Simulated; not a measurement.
```yaml
crystal:
  lattice:
    - [4.38166, 0.00000, 0.00000]
    - [0.00000, 6.19481, 0.00000]
    - [0.00000, 0.00000, 33.80255]
  atoms:
    - { symbol: Cd, position: [0.00000, 0.98931, 0.99818] }
    - { symbol: Se, position: [0.50000, 0.24108, 0.99936] }
    - { symbol: Cd, position: [0.50000, 0.49084, 0.06415] }
    - { symbol: Se, position: [0.00000, 0.74136, 0.06356] }
    - { symbol: Cd, position: [0.00000, 0.99047, 0.12847] }
    - { symbol: Se, position: [0.50000, 0.24041, 0.12881] }
    - { symbol: Cd, position: [0.50000, 0.49138, 0.19346] }
    - { symbol: Se, position: [0.00000, 0.74116, 0.19346] }
    - { symbol: Cd, position: [0.00000, 0.99047, 0.25844] }
    - { symbol: Se, position: [0.50000, 0.24041, 0.25811] }
    - { symbol: Cd, position: [0.50000, 0.49084, 0.32276] }
    - { symbol: Se, position: [0.00000, 0.74136, 0.32336] }
    - { symbol: Cd, position: [0.00000, 0.98931, 0.38874] }
    - { symbol: Se, position: [0.50000, 0.24108, 0.38756] }
    - { symbol: Hg, position: [0.50000, 0.51179, 0.45071] }
    - { symbol: S, position: [0.00000, 0.74738, 0.45067] }
    - { symbol: Hg, position: [0.00000, 0.01543, 0.51116] }
    - { symbol: S, position: [0.50000, 0.25028, 0.51161] }
    - { symbol: Hg, position: [0.50000, 0.51570, 0.57230] }
    - { symbol: S, position: [0.00000, 0.75134, 0.57193] }
    - { symbol: Hg, position: [0.00000, 0.01455, 0.63271] }
    - { symbol: S, position: [0.50000, 0.25088, 0.63276] }
    - { symbol: Hg, position: [0.50000, 0.51470, 0.69346] }
    - { symbol: S, position: [0.00000, 0.75110, 0.69346] }
    - { symbol: Hg, position: [0.00000, 0.01455, 0.75421] }
    - { symbol: S, position: [0.50000, 0.25088, 0.75416] }
    - { symbol: Hg, position: [0.50000, 0.51570, 0.81462] }
    - { symbol: S, position: [0.00000, 0.75134, 0.81499] }
    - { symbol: Hg, position: [0.00000, 0.01543, 0.87576] }
    - { symbol: S, position: [0.50000, 0.25028, 0.87531] }
    - { symbol: Hg, position: [0.50000, 0.51179, 0.93621] }
    - { symbol: S, position: [0.00000, 0.74738, 0.93625] }
```

The numbers are results of PBE (plane waves to 420 eV, PAW), not measurements. Spin–orbit coupling is left out; with elements this heavy it can move edges by tenths of an eV. Its k-point mesh 7×5×1, Fermi–Dirac width 0.01 eV.

### Question
This cell holds two materials in layers. Name them, and give its gap.

### Answer
A (110) superlattice of 7 layers of CdSe and 9 of HgS (both in the zinc blende type), in-plane lattice that of CdSe; the cell holds Cd7Se7Hg9S9 (CdSe and HgS held in this type, which need not be the stable form).
| Property | Result |
|---|---|
| strain of bulk HgS held on this lattice, in plane and along the normal | +3.42 and +3.39 %, then -3.04 % |
| PBE gap of the superlattice over the mesh and listed points off it | under 0.05 eV, a closing that PBE's small gaps can cause |
